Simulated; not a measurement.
The slab is wurtzite AlN(10-10), 3x2 cell, 3 double layers, lowest double layer fixed; cell 9.3 x 10.0 Å; about 6 Å thick over the host's atoms, 24 atoms held. These are PBE-D3(BJ) (plane waves to 420 eV, PAW) values and carry that method's errors. k mesh 1 x 1 x 1. The slab states were run without spin polarisation. Results hold for this slab, coverage and mesh. Energies are static: no zero-point or thermal part. Each state was relaxed from one prepared geometry.

One C2H4 a cell is brought to wurtzite AlN(10-10). Relaxed result near the molecule:

```
atom     x (Å)  y (Å)  z (Å)
------  ------  -----  -----
N(0)     0.004  1.845  7.221
Al(2)    1.555  2.443  6.443
N(3)     1.546  4.341  6.365
N(12)    0.004  6.852  7.218
Al(13)   0.004  5.067  7.112
N(24)    3.109  1.867  7.233
N(48)   -3.100  1.866  7.232
Al(50)  -1.546  2.442  6.442
N(51)   -1.538  4.341  6.364
C(c0)    0.663  4.323  9.459
C(c1)   -0.683  4.312  9.456
H(c2)    1.218  5.245  9.653
H(c3)    1.225  3.400  9.289
H(c4)   -1.254  5.226  9.644
H(c5)   -1.229  3.382  9.279
```

Task: What is the adsorption energy against the free C2H4 and the slab before, and how much of it is dispersion?

Result: -0.86 eV (negative: bound); the D3 term gives -0.39 eV of it. Its closest contacts to the rest of the cell: C(c0)...Al(13) 2.55 Å, C(c1)...Al(13) 2.56 Å, H(c2)...Al(13) 2.82 Å.
